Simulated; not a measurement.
## The (010) surface of black phosphorus in its 1x1 cell, outermost plane spacing 2.17 Å in the ideal cut

The numbers are results of PBE with D3(BJ) dispersion (plane waves to 420 eV, PAW), not measurements.

Slab: 12 atoms, 12.4 Å thick at the start; k 11x9x1, smearing 0.1 eV, dipole-corrected; all atoms relaxed; held to the start's symmetry, so lower structures may exist; no spin, no spin-orbit, no U.

```yaml
surface energy (mean of both faces): 0.34 J/m²
surface_energy_before_relaxation: 0.34 J/m²
work_function_of_the_top_face: 4.44 eV
energy_released_by_relaxation: 0.001 eV
cost: very roughly 2.7 core-minutes
```
